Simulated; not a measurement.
Data:

```
CELL_PARAMETERS angstrom
     -0.09769     3.16391     3.18614
      3.16391    -0.09769     3.18614
      3.06622     3.06622     0.00000
ATOMIC_POSITIONS crystal
  Sn 0.00000 0.00000 0.00000
  Te 0.50000 0.50000 0.50000
```

All values below come from r2SCAN with spin-orbit coupling, rigid bands (plane waves, PAW). Condition of this run: uniaxial stress along [110] of 2 GPa (compression positive) (the target of the relaxation). Cell: cell and atoms relaxed with r2SCAN, then loaded as said.

Problem. Is this a good metal at this level?

Solution. No. No gap is resolved, and few carriers conduct, as in a semimetal or a zero-gap semiconductor. N(E_F) = 0.058 states/eV a cell at 300 K and the Drude plasma energy along the best axis is 0.78 eV, several times under that of a simple or noble metal.
